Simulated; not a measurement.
Start from CsCl in the CsCl type structure (space group Pm-3m, No. 221; a = 4.205 Å). Axes: x, y, z lie along the cube axes.

(Cell as relaxed with PBE.)

Levels (PAW): PBE (420 eV, scalar-relativistic without spin-orbit coupling); r2SCAN (500 eV, spin-orbit coupling left out).

Each level relaxes its own structure.

```
base                      PBE    r2SCAN
-------------------  --------  --------
volume per atom      37.18 Å³  35.49 Å³
lattice parameter a   4.205 Å   4.140 Å
band gap              5.01 eV   5.91 eV
```

One thing is altered: a pure shear with ε_xy = ε_yx = -0.0305; the atoms relax in the strained cell.

```tsv
quantity	PBE	r2SCAN
shortest interatomic distance	3.568 Å	(withheld)
stress (xx, yy, zz, yz, xz, xy; compression positive)	(0.09, 0.09, 0.10, 0.00, 0.00, 0.30) GPa	(withheld)
band gap	5.00 eV	(withheld)
```

### Question
Predict the r2SCAN column.

### Answer

- shortest interatomic distance, r2SCAN: 3.513 Å
- stress (xx, yy, zz, yz, xz, xy; compression positive), r2SCAN: (0.11, 0.11, 0.13, 0.00, 0.00, 0.56) GPa
- band gap, r2SCAN: 5.89 eV

PBE's shortest interatomic distance lies 0.055 Å above r2SCAN's (1.6 %); PBE's band gap lies 0.89 eV below r2SCAN's. Neither level is exact; r2SCAN is the comparison here, not a measurement.

Gaps are Kohn–Sham eigenvalue differences; semilocal functionals usually give less than the measured gap. No phonon test of stability was made.
